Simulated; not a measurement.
**Effective masses and thermopower of CsPbBr3 under load (space group P4/mmm)**

Data:

```
CELL_PARAMETERS angstrom
      5.99052     0.00000     0.00000
      0.00000     5.99052     0.00000
      0.00000     0.00000     5.84452
ATOMIC_POSITIONS crystal
  Cs 0.00000 0.00000 0.00000
  Pb 0.50000 0.50000 0.50000
  Br 0.50000 0.50000 0.00000
  Br 0.00000 0.50000 0.50000
  Br 0.50000 0.00000 0.50000
```

Computed with PBEsol with spin-orbit coupling, rigid bands (plane waves, PAW). Condition of this run: biaxial stress xx = yy = -1 GPa (compression positive) (the target of the relaxation). Geometry: cell and atoms relaxed with PBEsol, then loaded as said. The cell is the ideal perovskite with untilted octahedra, strained by the load; at room temperature CsPbBr3 is orthorhombic, with tilted octahedra.

- band gap: 0.35 eV (far too small, as PBEsol with spin-orbit coupling gives for lead halides; this also makes the masses too light)
- electron conductivity mass (300 K, dilute): 0.108 (x), 0.108 (y), 0.104 (z) mₑ
- hole conductivity mass (300 K, dilute): 0.116 (x), 0.116 (y), 0.093 (z) mₑ
- effective density of states N_c (300 K): 7.1e17 cm⁻³
- effective density of states N_v (300 K): 7.5e17 cm⁻³
- density-of-states mass, electrons: 0.093 mₑ
- density-of-states mass, holes: 0.096 mₑ
- Seebeck coefficient, n-type 1e19 cm⁻³, 300 K: -73 μV/K
- Seebeck coefficient, p-type 1e19 cm⁻³, 300 K: 73 μV/K
- best p-type power factor at 300 K for τ = 10 fs (best axis; densities from 1e16 to 1e21 cm⁻³ tried, whether or not they can be reached): 5.8 μW/(cm·K²) at 3e20 cm⁻³

Rigid bands; masses and Seebeck coefficients take one relaxation time τ for all states and one kind of carrier; polarons and phonon drag are left out.
